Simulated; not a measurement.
The starting structures come from a database of crystals and need not be the phases stable at ambient conditions.

By PBEsol, the system below comes out a metal.

Without scattering a metal conducts by its projected Fermi surface.

Here is the system:

```xyz
5
Lattice="4.0806 0.0000 0.0000 0.0000 4.0806 0.0000 0.0000 0.0000 4.0806" Properties=species:S:1:pos:R:3 pbc="T T T"
Sr     2.0403     2.0403     2.0403
Mo     0.0000     0.0000     0.0000
O      2.0403     0.0000     0.0000
O      0.0000     2.0403     0.0000
O      0.0000     0.0000     2.0403
```

The cell is taken as given; by PBEsol it stands under a pressure of -15.7 GPa.

Signs of the converged moments (0: under 0.4 μB), in the order of the atoms: 0 0 0 0 0.

The current flows along the normal of the first two printed cell vectors, the (001) plane of the conventional cell. No spin-orbit coupling; the value is a mean over 0.1 eV about the Fermi level. The run is spin-polarised; it started from a moment on Mo, which vanished, so the state is non-magnetic. Other magnetic orders were not tried.

Q: Estimate the ballistic conductance per area that PBEsol run with an electronic-structure code returns for this system.

A: 0.60 × 10¹⁵ S/m² for both spins.
